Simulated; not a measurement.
Cell of tetragonal BaTiO3 (1 0 0) on zinc-blende GaAs (0 0 1) (film strained to the substrate, faces as cut; started ferromagnetic, but the moments vanished and the run ended non-magnetic), with its geometry taken from a PBE run:

```
CELL_PARAMETERS angstrom
      4.06233     0.00058    -0.08920
      0.00281     4.05923     0.17163
     -0.61294     0.83874    27.13467
ATOMIC_POSITIONS crystal
  As 0.83784 0.74816 0.10138
  As 0.90151 0.63776 0.31656
  As 0.37003 0.18938 0.21029
  As 0.95984 0.53058 0.53240
  As 0.43573 0.08498 0.42294
  Ga 0.85397 0.21881 0.15654
  Ga 0.32465 0.50920 0.05838
  Ga 0.91916 0.11184 0.36927
  Ga 0.38536 0.66362 0.26307
  Ga 0.20167 0.00929 0.57539
  Ga 0.43560 0.55893 0.47573
  Ba 0.69414 0.47423 0.65395
  O  0.16432 0.96923 0.64619
  Ba 0.73868 0.40941 0.80256
  Ti 0.22704 0.95594 0.72801
  O  0.68697 0.93140 0.72303
  O  0.22080 0.89830 0.79614
  O  0.19752 0.42258 0.72305
  Ba 0.79469 0.33611 0.95362
  Ti 0.27623 0.88409 0.88040
  O  0.74001 0.86024 0.87553
  O  0.26728 0.83240 0.94692
  O  0.24729 0.35408 0.87505
```
Starting moments (μB, in the order of the record's atoms As As As As As Ga Ga Ga Ga Ga Ga Ba O Ba Ti O O O Ba Ti O O O): 0.0 0.0 0.0 0.0 0.0 0.0 0.5 0.0 0.0 0.5 0.0 0.5 0.5 0.0 0.0 0.0 0.0 0.0 0.5 0.0 0.0 0.5 0.0.

These are PBE (plane waves to 420 eV, PAW) values and carry that method's errors. No spin–orbit coupling. Its k-point mesh 6×6×1, Fermi–Dirac width 0.05 eV.

Q: Give the plane-averaged electrostatic potential energy of an electron along the normal (the smooth PAW potential), about its mean over the cell.

A: (z (Å), V (eV)): (0.000, 4.41); (0.282, 5.19); (0.423, 5.29); (0.705, 4.72); (0.845, 4.00); (1.127, 2.55); (1.409, 1.54); (1.550, 1.17); (1.832, 0.34); (1.973, -0.15); (2.255, 0.19); (2.536, 2.13); (2.677, 2.77); (2.959, 2.83); (3.100, 2.45); (3.382, 1.75); (3.664, 1.70); (3.805, 1.69); (4.086, 1.44); (4.227, 1.37); (4.509, 1.43); (4.791, 1.43); (4.932, 1.36); (5.214, 1.99); (5.496, 3.02); (5.636, 3.29); (5.918, 2.85); (6.059, 2.28); (6.341, 1.24); (6.623, 1.23); (6.764, 1.27); (7.046, 1.16); (7.186, 1.16); (7.468, 1.30); (7.750, 1.19); (7.891, 1.26); (8.173, 2.17); (8.314, 2.71); (8.596, 3.18); (8.877, 2.42); (9.018, 1.82); (9.300, 1.02); (9.441, 1.08); (9.723, 1.14); (10.005, 1.07); (10.146, 1.10); (10.427, 1.24); (10.568, 1.16); (10.850, 1.37); (11.132, 2.40); (11.273, 2.87); (11.555, 2.98); (11.696, 2.55); (11.977, 1.40); (12.259, 0.94); (12.400, 1.06); (12.682, 1.03); (12.823, 1.02); (13.105, 1.19); (13.387, 1.53); (13.528, 1.55); (13.809, 1.66); (14.091, 2.32); (14.232, 2.65); (14.514, 2.39); (14.655, 1.64); (14.937, -0.26); (15.218, -0.40); (15.359, 0.00); (15.641, 0.43); (15.782, 0.60); (16.064, 1.21); (16.346, 2.20); (16.487, 2.47); (16.768, 1.19); (16.909, -0.62); (17.191, -4.77); (17.473, -7.22); (17.614, -7.37); (17.896, -5.62); (18.037, -4.02); (18.319, -1.05); (18.600, 1.13); (18.741, 1.63); (19.023, -1.15); (19.164, -3.80); (19.446, -7.81); (19.728, -7.85); (19.869, -6.32); (20.150, -1.64); (20.291, 0.41); (20.573, 2.00); (20.855, 0.66); (20.996, -1.26); (21.278, -5.27); (21.419, -6.68); (21.700, -7.31); (21.982, -5.11); (22.123, -3.35); (22.405, -0.29); (22.687, 1.97); (22.828, 2.42); (23.110, -0.08); (23.250, -2.83); (23.532, -7.28); (23.814, -7.97); (23.955, -6.68); (24.237, -2.29); (24.378, -0.10); (24.660, 1.60); (24.941, 0.31); (25.082, -1.65); (25.364, -5.71); (25.505, -7.14); (25.787, -7.73); (26.069, -5.49); (26.210, -3.68); (26.491, -0.43); (26.632, 1.10); (26.914, 3.64)
